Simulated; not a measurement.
**A computed series for GaCuSe2: response to strain**

Consider GaCuSe2 in the chalcopyrite structure (space group I-42d, No. 122).

```
CELL_PARAMETERS angstrom
     -2.75419     2.75419     5.48075
      2.75419    -2.75419     5.48075
      2.75419     2.75419    -5.48075
ATOMIC_POSITIONS crystal
  Ga 0.50000 0.50000 0.00000
  Ga 0.25000 0.75000 0.50000
  Cu 0.00000 0.00000 0.00000
  Cu 0.75000 0.25000 0.50000
  Se 0.87500 0.88412 0.50912
  Se 0.11588 0.62500 0.99088
  Se 0.37500 0.36588 0.49088
  Se 0.63412 0.12500 0.00912
```

Cartesian axes are those of the cell as printed.

Strains are applied to the cell and any free atomic positions relax; under biaxial strain the out-of-plane vector relaxes too.

Level of theory: DFT with LDA, PAW potentials and a 420 eV plane-wave cutoff, no spin-orbit coupling.

Candidates:
(a) biaxial strain +0.75 %, plane normal [001], relaxed out of plane
(b) biaxial strain +2.25 %, plane normal [001], relaxed out of plane
(c) biaxial strain +3.00 %, plane normal [001], relaxed out of plane
(d) biaxial strain +1.50 %, plane normal [001], relaxed out of plane

Notes on the quantities. energy relative to the base: free energy F.

Order them by energy relative to the base, highest first.

(c) biaxial strain +3.00 %, plane normal [001], relaxed out of plane (+10 meV/atom), (b) biaxial strain +2.25 %, plane normal [001], relaxed out of plane (+5.8 meV/atom), (d) biaxial strain +1.50 %, plane normal [001], relaxed out of plane (+2.6 meV/atom), (a) biaxial strain +0.75 %, plane normal [001], relaxed out of plane (+0.7 meV/atom)

Stability against distortions was not tested. All final runs are without spin polarisation.
